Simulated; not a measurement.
For GeS (model structure, started from the litharge type, P4/nmm, No. 129, 4 atoms in the cell), PBEsol (PAW) gives:

lattice parameter a: 4.565 Å
c axis length: 3.959 Å
formation enthalpy: -0.108 eV/atom

Question: What does PBE-D3(BJ) (plane waves, PAW) give for the same quantities?

Answer: 
- lattice constant a: 4.625 Å (rises by 1.3 %)
- lattice parameter c: 3.979 Å (goes up by 0.5 %)
- formation enthalpy: -0.130 eV/atom (moves by -0.022 eV/atom)

Changes are worked out from the printed values.

Unless a cell is named, each level is at its own relaxed cell (PBEsol 20.62, PBE-D3(BJ) 21.28 Å³/atom).

Caveats: a distance lies near a switch of the dispersion term, which can move the cell (PBE-D3(BJ)). The program's density-functional and Hartree–Fock values are scalar-relativistic unless marked +SOC, with PAW data made under PBE.

A model structure was made by putting elements into a prototype or built by hand; it is no filed structure, need not be a known phase, and can be a saddle point held by its symmetry.
